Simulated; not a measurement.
## ZnO under load (space group R3m): band-edge transport data

Input:

```xyz
2
Lattice="-0.0114 2.2689 2.2689 2.2689 -0.0114 2.2689 2.2689 2.2689 -0.0114" Properties=species:S:1:pos:R:3 pbc="T T T"
Zn     0.0027     0.0027     0.0027
O      3.3921     3.3921     3.3921
```

These are r2SCAN with spin-orbit coupling, rigid bands (plane waves, PAW) values and carry that method's errors. Condition of this run: uniaxial stress along [111] of 1 GPa (compression positive) (the target of the relaxation). How the cell was made: cell and atoms relaxed with r2SCAN, then loaded as said.

```yaml
band_gap: 1.10 eV
electron conductivity mass (300 K, dilute): 0.196 mₑ
hole conductivity mass (300 K, dilute): 1.77 mₑ
effective density of states N_c (300 K): 2.1e18 cm⁻³
effective density of states N_v (300 K): 8.3e19 cm⁻³
density_of_states_mass_electrons: 0.191 mₑ
density_of_states_mass_holes: 2.2 mₑ
Seebeck coefficient, n-type 1e19 cm⁻³, 300 K: -112 μV/K
best n-type power factor at 300 K for τ = 10 fs (best axis; densities from 1e16 to 1e21 cm⁻³ tried, whether or not they can be reached): 1.68 μW/(cm·K²) at 1e19 cm⁻³
Seebeck coefficient, p-type 1e19 cm⁻³, 300 K: 463 μV/K
```

Rigid bands; masses and Seebeck coefficients take one relaxation time τ for all states and one kind of carrier; polarons and phonon drag are left out.

ZnO under load (space group R3m) is not the form stable at room temperature and pressure; it is a metastable, high-pressure, high- or low-temperature or hypothetical form.
